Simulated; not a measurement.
A periodic cell of Ba (bcc) whose third vector is tilted, so that it holds one planar fault; atoms relaxed along the normal.

```
CELL_PARAMETERS angstrom
      4.34831     0.00000     0.00000
      0.00000     7.10076     0.00000
      1.08708     0.00000    24.59777
ATOMIC_POSITIONS crystal
  Ba 0.57265 0.50000 0.37606
  Ba 0.25991 0.00000 0.29369
  Ba 0.94736 0.50000 0.21058
  Ba 0.63428 0.00000 0.12954
  Ba 0.32234 0.50000 0.04397
  Ba 0.76099 0.00000 0.95603
  Ba 0.44905 0.50000 0.87046
  Ba 0.13598 0.00000 0.78942
  Ba 0.82342 0.50000 0.70631
  Ba 0.51068 0.00000 0.62394
  Ba 0.19803 0.50000 0.54123
  Ba 0.88531 0.00000 0.45877
```

k-points: Γ-centred 9×6×2 mesh; occupations: Fermi-Dirac, 0.10 eV; spin polarisation not allowed. No spin-orbit coupling.

### Question
By how much is the crystal slipped, and what fault energy does PBE run with an electronic-structure code give against the unslipped cell?

### Answer
On the {112} plane the upper crystal moved by 3/12 of 1/2<111>, a shift of (1.09, 0.00) Å; the fault energy is 68 mJ/m² at the held height of the stack.
